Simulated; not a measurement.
## BN: isotropic strain −0.50 %

The reference is BN in the zinc blende structure (space group F-43m, No. 216; a = 3.6247 Å).

Modification: an isotropic linear strain of −0.50 %; the atoms relax in the strained cell.

The values are results of PBE (plane waves to 420 eV, PAW, no SOC), not measurements. k-mesh 16×16×16 (Γ-centred); smearing 0.05 eV (Fermi–Dirac).

The shortest interatomic distance decreases by 0.008 Å, from 1.570 Å to 1.562 Å and the energy increases by 1.6 meV/atom. The band gap goes up by 0.02 eV, from 4.46 eV to 4.48 eV and the gap character is still indirect, Γ → X. The smallest direct gap goes up by 0.07 eV to 8.86 eV and the mean gap deformation potential ΔEg/Δln V comes out as -1.1 eV. The width of the top valence band rises by 0.105 eV to 6.55 eV and the electron mass stays 0.91 mₑ along k, 0.30 mₑ across (at X). The hole mass (degenerate bands, along [100]) becomes 0.51, 0.53, 0.53 mₑ (at Γ) (base: 0.50, 0.53, 0.53 mₑ (at Γ)).

Final structure:

```
BN
1.0
    0.00000     1.80328     1.80328
    1.80328     0.00000     1.80328
    1.80328     1.80328     0.00000
B N
1 1
Direct
  0.00000   0.00000   0.00000
  0.25000   0.25000   0.25000
```

Masses are band curvatures over ±0.01 Å⁻¹ around the edge. Along k means along the line from Γ to the band edge. No phonon test of stability was made.

The program is a quantum-chemistry and plane-wave code.
